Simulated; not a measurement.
# CdGe(As,P)2: Cd₄AsGe₄P₇

A 16-atom cell of CdGe(As,P)2 started in the chalcopyrite structure, site fractions As 0.125, P 0.875, short-range order -0.14 among the nearest mixed sites of the first mixed sublattice (0 is random, a negative value favours unlike neighbours), space group P2 at the end.

Level of theory: PBE (plane waves to 420 eV, PAW). Scalar-relativistic, without spin–orbit coupling; PBE gaps are too small against experiment. Its k-point mesh 4×4×2, Fermi–Dirac width 0.01 eV.

```
Item                                                                                              Value
---------------------------------------------------------  --------------------------------------------
volume per atom                                                                                23.45 Å³
Cd–P bonds (within 1.22 times the sum of covalent radii)   2.584 Å on average, from 2.572 to 2.592 (14)
Ge–P bonds (within 1.22 times the sum of covalent radii)   2.368 Å on average, from 2.364 to 2.371 (14)
As–Cd bonds (within 1.22 times the sum of covalent radii)   2.647 Å on average, from 2.647 to 2.647 (2)
As–Ge bonds (within 1.22 times the sum of covalent radii)   2.456 Å on average, from 2.456 to 2.456 (2)
PBE gap over the mesh and listed points off it                                                  0.48 eV
```

```yaml
crystal:
  lattice:
    - [5.82072, 0.00000, 0.00000]
    - [0.00000, 5.84349, -0.01248]
    - [0.00000, -0.02358, 11.03190]
  atoms:
    - { symbol: Cd, position: [0.00203, 0.99795, 0.00131] }
    - { symbol: Cd, position: [0.49046, 0.49381, 0.49456] }
    - { symbol: Cd, position: [0.00203, 0.50205, 0.24869] }
    - { symbol: Cd, position: [0.49046, 0.00619, 0.75544] }
    - { symbol: Ge, position: [0.00255, 0.00590, 0.49683] }
    - { symbol: Ge, position: [0.50322, 0.49955, 0.00141] }
    - { symbol: Ge, position: [0.50322, 0.00045, 0.24859] }
    - { symbol: Ge, position: [0.00255, 0.49410, 0.75317] }
    - { symbol: P, position: [0.21888, 0.25000, 0.62500] }
    - { symbol: P, position: [0.72073, 0.75000, 0.12500] }
    - { symbol: P, position: [0.75184, 0.27861, 0.87784] }
    - { symbol: P, position: [0.25110, 0.78638, 0.37246] }
    - { symbol: P, position: [0.28457, 0.25000, 0.12500] }
    - { symbol: As, position: [0.77340, 0.75000, 0.62500] }
    - { symbol: P, position: [0.75184, 0.22139, 0.37216] }
    - { symbol: P, position: [0.25110, 0.71362, 0.87754] }
```
